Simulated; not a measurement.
Related cells compared by their band gap.

Cell A: Si (P6₃/mmc), 4 atoms in the cell; this is a structure built by hand that this text hasn't matched to a measured one, k-point mesh 12×12×6 on the run's own vectors.
```
Si
1.0
    3.85136     0.00000     0.00000
   -1.92568     3.33537     0.00000
    0.00000     0.00000     6.36550
Si
4
Direct
  0.33333   0.66667   0.06294
  0.66667   0.33333   0.56294
  0.66667   0.33333   0.93706
  0.33333   0.66667   0.43706
```

Cell B: Ge (P6₃/mmc), 4 atoms in the cell; this is a structure built by hand that this text hasn't matched to a measured one, k-point mesh 12×12×6 on the run's own vectors.
```
Ge
1.0
    4.05759     0.00000     0.00000
   -2.02879     3.51397     0.00000
    0.00000     0.00000     6.69258
Ge
4
Cartesian
  0.00000   2.34265   0.42029
  2.02879   1.17132   3.76658
  2.02879   1.17132   6.27230
  0.00000   2.34265   2.92601
```

Computed with an electronic-structure code (plane waves, PAW), the program's default PAW set, cutoff 500 eV. The structures are at rest with PBE; other levels are single points on them. Neutral cells; Fermi-Dirac smearing of at most 0.05 eV in the solids, energies taken to zero width. The lattices are those relaxed with PBE, so at other levels the solids can be strained. Spin-orbit coupling is left out. A dispersion term ran beside these levels; it doesn't touch the electrons. Gaps are highest filled to lowest empty Kohn-Sham level on the run's k-point mesh, states of defects and surfaces included; edges off the mesh make the true gap smaller, and under 0.08 eV counts as none; a gap is called direct where the least direct separation is within 0.02 eV of it.

### Question
What does r2SCAN give for the band gap of each cell (eV)?

### Answer
| cell | r2SCAN |
|---|---|
| A | 0.63 (indirect) |
| B | none |

With r2SCAN the value of A exceeds that of B by 0.63 eV.

The program is an electronic-structure code.
